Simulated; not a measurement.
An H-capped Si nanowire along [110], 24 atoms a period besides the caps, relaxed period 3.975 Å, atoms relaxed at each strain.

| strain | energy (meV a period) | axial force (nN) |
|---|---|---|
| -0.015 | +58.4 | -3.19 |
| +0.015 | +56.2 | +2.96 |

The numbers are results of PBE (plane waves to 420 eV, PAW), not measurements. Mesh 1×1×8. No spin polarisation. Periodic along z alone, with about 11 Å of vacuum beside it. An idealised model, cut from the bulk lattice. It keeps the symmetry and period of its start, so it need not be a minimum against all distortions. Buckling under compression is shut out by symmetry and the short period. Energies are free energies at a Fermi–Dirac width of 0.02 eV, from the unstrained cell.

Largest distance between nuclei across the axis 14.3 Å.

Q: Work out the axial stiffness dF/dε in two ways, and what it means for a modulus.

A: From the forces: (+2.96 − (-3.19))/0.030 = 205 nN. From the energies: (E₊ + E₋)/(ε² c) = 0.1146 eV/(0.015² × 3.975 Å) = 128.1 eV/Å = 205 nN. The two agree to within 1 %. A modulus needs an area, which is a convention at this size: a disc as wide as the nuclei (14.3 Å) gives 128 GPa, one 2.5 Å wider 92 GPa.
